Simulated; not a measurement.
The slab is beta-cristobalite SiO2(100) with geminal silanols, 2x2 cell, lowest Si atoms H-capped and held; cell 10.3 x 10.3 Å; in-plane lattice constant set by hand; about 5 Å thick over the host's atoms, 20 atoms held. All values below come from PBE-D3(BJ) (plane waves to 420 eV, PAW). Sampling: 1x1x1 k points. The slab states were run without spin polarisation. Results hold for this slab, coverage and mesh. All energies are electronic energies at 0 K, without vibrations. Each state was relaxed from one prepared geometry.

One H2O a cell is brought to the surface left by an earlier step (BH3 exchanges a ligand with a surface O-H group and H2 forms), after H2 has left. Relaxed result near the molecule:

```
atom   x (Å)   y (Å)  z (Å)
-----  -----  ------  -----
Si(3)  5.284   5.542  5.695
O(19)  5.740   6.844  4.846
H(41)  2.386   5.416  6.578
H(43)  8.413   5.731  6.564
O(46)  6.614  10.308  6.624
H(47)  6.462   9.568  7.235
O(48)  6.614   5.103  6.645
H(49)  6.851   4.162  6.585
O(50)  4.092   5.941  6.733
B(a0)  4.358   6.843  7.841
H(a2)  5.121   7.767  7.577
H(a3)  3.390   7.121  8.503
O(b0)  5.304   5.884  8.874
H(b1)  5.754   6.444  9.531
H(b2)  6.006   5.509  8.270
```

### Question
What is the adsorption energy against the free H2O and the slab before, and how much of it is dispersion?

### Answer
-0.58 eV (negative: bound); the D3 term gives -0.10 eV of it. Its closest contacts to the rest of the cell: O(b0)...B(a0) 1.70 Å, H(b2)...O(48) 1.78 Å, H(b2)...B(a0) 2.16 Å.

Here BH3 is the monomer. The cristobalite slab is an idealised model of a hydroxylated silica surface, not a relaxed bulk phase.
